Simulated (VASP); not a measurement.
## CsI: energy against volume

CsI (CsCl type, Pm-3m, 50.884 Å³/atom and stress up to 0.01 GPa in the relaxed cell, cube axes along x, y and z) under an equal strain ε along all three axes. PBE in VASP (plane waves, PAW), 480 eV, 8×8×8 Γ-centred mesh, Gaussian smearing 0.05 eV; ions are relaxed, or left where forces stay under 0.02 eV/Å, within the symmetry of each cell. Against the start cell, which lies near the measured one, the relaxed cell differs by 6.6 % in volume; the values below rest on it.

Here V stands for volume and E for E less E0.

```csv
volume (Å³/atom),E less E0 (meV/atom),pressure (GPa)
46.4405,?,?
47.8916,6.50,0.71
48.6284,3.65,0.51
49.3727,1.65,0.33
50.1246,0.45,0.16
50.8840,0.00,0.01
51.6511,0.27,-0.13
52.4259,1.19,-0.27
53.2083,2.75,-0.39
53.9985,4.90,-0.50
```

### Question
Using the third-order Birch-Murnaghan form, a cubic in V^(-2/3), estimate the missing E at V = 46.4405 from the other rows, showing the fit.

### Answer
With u = V^(-2/3) - 0.0729, the rows have u = 0.0029276, 0.0021597, 0.0014034, 0.0006585, -0.0000752, -0.0007981, -0.0015102, -0.0022118, -0.0029031. Least squares gives E = 0.015 + 218.1·u + 668308·u² + 4710375·u³. Residuals (row less fit): 0.000, -0.001, 0.000, 0.000, -0.002, 0.006, -0.004, -0.001, 0.001; standard error 0.003 (degrees of freedom: 5). Its minimum lies at u = -0.0001635, so V0 = (0.0727365)^(-3/2) = 50.98. There d²E/du² = 1332000 and d³E/du³ = 2.826e7, so B0 = (4/9) × 50.98^(-7/3) × 1332000 × 0.160218 = 9.84 GPa (the last factor turns the table's units into GPa), and B0' = 4 + (2/3) × 0.0727365 × (2.826e7)/1332000 = 5.0. B0' rests on the cubic coefficient alone and has a standard error of 0.1 from these residuals. At the withheld row, u = 0.0044990, so E = 0.015 + 218.1 × 0.0044990 + 668308 × 0.0044990² + 4710375 × 0.0044990³ = 14.952 meV/atom. The calculation gives 14.97 meV/atom, 0.018 meV/atom above the prediction (0.1 % of the range of E in the table). The row lies outside the fitted rows, so this is an extrapolation. The scatter of the fitted rows lies at the last printed digit.

Spin-orbit coupling is left out, which can shift these values for the heavy elements here. Other structures, which can take over under pressure, weren't tried. The same form fitted to the pressure column gives B0' = 5.1; series where the two differ by over 0.4 aren't shown. Rows are the converged runs of the series near zero and its far end, less any whose ions stayed unrelaxed beside relaxed ones; series whose fitted rows scatter by over a few per cent of the range, as at a crossing or softening among them, aren't shown in this form.
